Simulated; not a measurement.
Start from TlBr in the CsCl type structure (space group Pm-3m, No. 221; a = 4.053 Å). Axes: x, y, z lie along the cube axes.

Method: PBE (PAW; 420 eV plane waves; scalar-relativistic without spin-orbit coupling).

For the base:

The shortest interatomic distance is 3.510 Å and the electron mass comes out as 0.18 mₑ along k, 0.24 mₑ across (at X). The pressure is -0.01 GPa and the smallest direct gap is 1.99 eV. The valley order is X along ⟨100⟩ 1.99 eV; R along ⟨111⟩ 2.35 eV.

It is then changed as follows: uniaxial strain ε_zz = +2.50 %, all other strain components held at zero; the atoms relax in the strained cell.

**Question.** Predict the new shortest interatomic distance.

**Answer.** The shortest interatomic distance grows by 0.0295 Å to 3.540 Å.

**Question.** Predict the new electron mass.

**Answer.** The electron mass changes from 0.18 mₑ along k, 0.24 mₑ across (at X) to 0.19 mₑ along k, 0.25 mₑ across (at X).

**Question.** Estimate the effect on the pressure.

**Answer.** The pressure (mean of the normal stresses, compression positive) shrinks by 0.457 GPa, from -0.01 GPa to -0.46 GPa.

**Question.** How does this affect the smallest direct gap?

**Answer.** The smallest direct gap rises by 0.033 eV to 2.03 eV.

**Question.** What does the calculation give for the valley order after the change?

**Answer.** The valley order (the lowest conduction-band minima on the path, energy above the VBM, named in the base's zone) becomes X along [010] 1.96 eV; X along [001] 2.10 eV; R along [111] 2.35 eV (base: X along ⟨100⟩ 1.99 eV; R along ⟨111⟩ 2.35 eV).

Spin-orbit coupling, missing from the scalar runs, can matter with Tl. Effective masses come from finite differences of ±0.01 Å⁻¹. Along k means along the line from Γ to the band edge. No phonon test of stability was made.
